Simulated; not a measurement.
# Smallest direct gap on the k points sampled of Ag2S (Cmcm, No. 63, 6 atoms in the cell; start mp-556225; a measured phase of this formula has another space group) at several levels of theory

No measured value is used here.

| level (code) | value (eV) | cell (Å³/atom) |
|---|---|---|
| LDA | 0.79 | 18.25 |
| dielectric-dependent PBEsol hybrid | [?] | 19.37 |
| HSE06 | 2.13 | 19.37 |
| PBE0 | 2.81 | 19.37 |

Problem. What belongs in the gaps?

Solution. 
- dielectric-dependent PBEsol hybrid, value (eV): 1.59

At these levels the smallest gap is indirect and lower: LDA 0.62 eV. Computed values are for a static lattice. Levels without +SOC have no spin–orbit coupling; where heavier elements are present it shifts gaps, mostly down, and can invert bands.  Values are at the PBEsol cell; LDA at the level's own equilibrium cell. Cutoffs and k meshes differ between the levels. The program's density-functional and Hartree–Fock values are scalar-relativistic unless marked +SOC, with PAW data made under PBE.

A start named mp-… is a Materials Project structure, which need not be a measured phase.
